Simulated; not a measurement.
Structure of amorphous Ta$_{20}$O$_{30}$ (periodic cell): The frame is taken from the quench, at a set temperature of 300 K (mean kinetic temperature of the stretch 356 K), run with the CHGNet potential and a short-range wall. O atoms were pushed apart under 1.9 Å during the dynamics, to hinder bonds among them. The volume is set by the preparation, not predicted. It is a model cell: composition and starting density were chosen by hand, and all elements were melted together. Formal charges leave 40 electrons over. Levels lie close to the Fermi energy in this frame, and no moments were tried. The stretch lasted under a few ps.

```yaml
crystal:
  lattice:
    - [8.68887, 0.00000, 0.00000]
    - [0.00000, 8.68887, 0.00000]
    - [0.00000, 0.00000, 8.68887]
  atoms:
    - { symbol: Ta, position: [0.62777, 0.64429, 0.01022] }
    - { symbol: Ta, position: [0.57915, 0.94368, 0.89660] }
    - { symbol: Ta, position: [0.58051, 0.26184, 0.07522] }
    - { symbol: Ta, position: [0.44323, 0.13030, 0.67266] }
    - { symbol: Ta, position: [0.64129, 0.91760, 0.20776] }
    - { symbol: Ta, position: [0.94077, 0.73202, 0.22039] }
    - { symbol: Ta, position: [0.93225, 0.45702, 0.57458] }
    - { symbol: Ta, position: [0.23488, 0.33658, 0.53395] }
    - { symbol: Ta, position: [0.84018, 0.30711, 0.27969] }
    - { symbol: Ta, position: [0.12125, 0.61938, 0.77841] }
    - { symbol: Ta, position: [0.24596, 0.05044, 0.25883] }
    - { symbol: Ta, position: [0.35034, 0.81915, 0.05757] }
    - { symbol: Ta, position: [0.23799, 0.45517, 0.07945] }
    - { symbol: Ta, position: [0.12834, 0.94768, 0.69235] }
    - { symbol: Ta, position: [0.23590, 0.67726, 0.47542] }
    - { symbol: Ta, position: [0.77966, 0.83090, 0.59650] }
    - { symbol: Ta, position: [0.43058, 0.54233, 0.70014] }
    - { symbol: Ta, position: [0.85071, 0.37953, 0.93976] }
    - { symbol: Ta, position: [0.91148, 0.06339, 0.05342] }
    - { symbol: Ta, position: [0.52267, 0.51586, 0.40815] }
    - { symbol: O, position: [0.76368, 0.46143, 0.41883] }
    - { symbol: O, position: [0.74626, 0.14161, 0.91985] }
    - { symbol: O, position: [0.46653, 0.74380, 0.84173] }
    - { symbol: O, position: [0.29516, 0.23604, 0.14891] }
    - { symbol: O, position: [0.01984, 0.62287, 0.39487] }
    - { symbol: O, position: [0.22692, 0.90167, 0.47814] }
    - { symbol: O, position: [0.58616, 0.66514, 0.57586] }
    - { symbol: O, position: [0.90811, 0.67234, 0.69702] }
    - { symbol: O, position: [0.21310, 0.17391, 0.70942] }
    - { symbol: O, position: [0.46696, 0.45211, 0.04945] }
    - { symbol: O, position: [0.80217, 0.08659, 0.27751] }
    - { symbol: O, position: [0.66374, 0.48893, 0.82972] }
    - { symbol: O, position: [0.04074, 0.94362, 0.22097] }
    - { symbol: O, position: [0.58588, 0.66295, 0.23417] }
    - { symbol: O, position: [0.52018, 0.35699, 0.59298] }
    - { symbol: O, position: [0.28719, 0.47979, 0.32410] }
    - { symbol: O, position: [0.59641, 0.32997, 0.28798] }
    - { symbol: O, position: [0.79278, 0.80032, 0.38229] }
    - { symbol: O, position: [0.85736, 0.60947, 0.04726] }
    - { symbol: O, position: [0.25460, 0.44479, 0.85803] }
    - { symbol: O, position: [0.43395, 0.92165, 0.26867] }
    - { symbol: O, position: [0.46782, 0.18808, 0.88844] }
    - { symbol: O, position: [0.02982, 0.38435, 0.13838] }
    - { symbol: O, position: [0.02852, 0.97115, 0.89122] }
    - { symbol: O, position: [0.59652, 0.98220, 0.63287] }
    - { symbol: O, position: [0.88037, 0.31934, 0.72609] }
    - { symbol: O, position: [0.36527, 0.17983, 0.43103] }
    - { symbol: O, position: [0.02298, 0.28373, 0.43427] }
    - { symbol: O, position: [0.90251, 0.00566, 0.61902] }
    - { symbol: O, position: [0.14371, 0.66708, 0.07414] }
```

Computed with PBE, scalar-relativistic without spin-orbit coupling (plane waves to 420 eV, PAW). Sampling: one k-point at (1/4, 1/4, 1/4); Fermi-Dirac width 0.1 eV; no spin polarisation. One k-point is coarse where levels lie close to the Fermi energy, as here: forces can move by some tenths of an eV/Å on a denser mesh.

Task: What static pressure (without the ions' kinetic part) does the frame have on this sampling and cutoff?

Result: 2.12 GPa

Task: Which atoms bear the largest forces, and how large is the r.m.s. force component?

Result: Ta5 (3.28 eV/Å along [0.94, -0.31, 0.16]), Ta17 (2.93 eV/Å along [0.45, 0.36, 0.82]), O41 (2.73 eV/Å along [-0.97, -0.24, -0.02]), O37 (2.62 eV/Å along [-0.03, -0.81, -0.58]), Ta6 (2.59 eV/Å along [0.15, 0.57, -0.81]), Ta16 (2.51 eV/Å along [-0.65, 0.07, 0.76]), O49 (2.28 eV/Å along [0.77, -0.63, -0.07]), Ta4 (2.28 eV/Å along [-0.47, 0.88, 0.00]). The r.m.s. component is 0.99 eV/Å.
